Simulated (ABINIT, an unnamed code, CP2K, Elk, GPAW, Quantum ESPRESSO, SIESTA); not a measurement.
## Code comparison for Os (P-1, 2 atoms in the cell)

Self-consistent single point, at a second geometry (lattice scaled by 0.98). First geometry:

```xyz
2
Lattice="2.7461 0.0000 0.0000 -1.3731 2.3782 0.0000 0.0000 0.0000 4.3263" Properties=species:S:1:pos:R:3 pbc="T T T"
Os    -0.0062     1.5703     1.0963
Os     1.3792     0.8079     3.2300
```

Shared settings, as the unnamed code writes them: kpoints.mp_grid.grid = 9 9 5; scf.occupations.method = fermi_dirac; scf.occupations.width = 0.1 eV. Potentials and cutoffs stand in the table.

```tsv
code	model	ΔF from the first geometry (meV/atom)	pressure (GPa)	largest force (eV/Å)	cutoff
CP2K	PBE, GPW, DZVP-MOLOPT-SR-GTH basis, GTH-PBE potentials (GTH_POTENTIALS)	72.3	29.30	0.802	grid 500 Ry
Quantum ESPRESSO	PBE, GBRV 1.5 ultrasoft (PBE) pseudopotentials	93.2	33.34	0.803	40 Ry
GPAW	PBE, GPAW PAW datasets PBE (gpaw-data 1.0.1)	81.5	30.79	0.789	600 eV
SIESTA	GGA PBE, numerical atomic orbitals TZP, PseudoDojo PBE standard norm-conserving potentials (rewritten from UPF to PSML)	83.0	32.39	0.930	grid 350 Ry
unnamed code	PBE, PAW files	94.8	33.57	0.801	420 eV
Elk	PBE, all-electron FP-LAPW, Elk's shipped species files, default APW+lo basis	89.7	–	–	default
ABINIT	PBE, PAW (JTH v2.0 PBE PAW)	96.5	34.16	0.801	40 Ry
```

A dash marks a value that a program does not give, or that is left out as unsure.

On the unnamed code's run: spin-orbit coupling is off. Spin polarisation is off.

The spread over the programs that give each value: ΔF from the first geometry within 24.2 meV/atom; pressure within 4.86 GPa; largest force within 0.141 eV/Å.

CP2K and SIESTA use small atom-centred bases, whose incompleteness enters pressures, forces and empty levels differently from a plane-wave cutoff. Elk treats all electrons, but the usual bases taken here (sphere radii, linearisation, local orbitals, empty states) were not tested for convergence, so the values are no reference for the others. The unnamed code's pressure is given at a fixed set of plane waves, as the other plane-wave codes print theirs; with its correction for the finite basis it is 33.74 GPa. In the pressure, CP2K (by 4.16), GPAW (by 2.67) and SIESTA (by 1.07) lie more than 1 GPa from the median of the plane-wave programs. In the force vectors, SIESTA (by 0.140) lies more than 0.08 eV/Å from the median of the plane-wave programs.

The starting cell comes from a database of computed structures (which also holds hypothetical and non-ambient phases and stackings), without a prior relaxation at this level. Its atoms were displaced at random from the sites of space group no. 194. For this run, on top of that: lattice scaled by 0.98.

Left out of this page: FLEUR (unsound by tests on forces, stress, charge or solver warnings).

Keys are those of the unnamed code.
